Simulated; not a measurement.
Start from LiCl in the rock salt structure (space group Fm-3m, No. 225; a = 5.151 Å). Axes: x, y, z lie along the cube axes.

Method: plane-wave PAW DFT at the PBE level (unnamed code 420 eV), no spin-orbit coupling, earlier PAW set.

Before the change:

The band gap is 6.26 eV, the shortest interatomic distance is 2.575 Å and the smallest direct gap comes out as 6.26 eV.

One thing is altered: a free-standing slab of 7 layers (14 atoms, 2 a layer) is cut normal to the z axis, with 15 Å of vacuum and the in-plane cell held at bulk.

Q: What happens to the band gap?

A: The band gap decreases by 0.37 eV, from 6.26 eV to 5.89 eV.

Q: Estimate the effect on the excess energy per area of both faces.

A: The excess energy per area of both faces (slab less bulk energy over the cell's area: twice a surface energy) comes out as 0.25 J/m².

Q: Estimate the effect on the gap character.

A: The gap character comes out as indirect, X → Γ.

Q: What does the calculation give for the shortest interatomic distance after the change?

A: The shortest interatomic distance shrinks by 0.133 Å, from 2.575 Å to 2.442 Å.

Q: What does the calculation give for the smallest direct gap after the change?

A: The smallest direct gap drops by 0.34 eV (6.26 eV → 5.92 eV).

Slab and bulk use different k-meshes, which limits the precision of the excess energy. Whether these cells are dynamically stable was not tested. k-point labels follow each cell's own Brillouin zone.
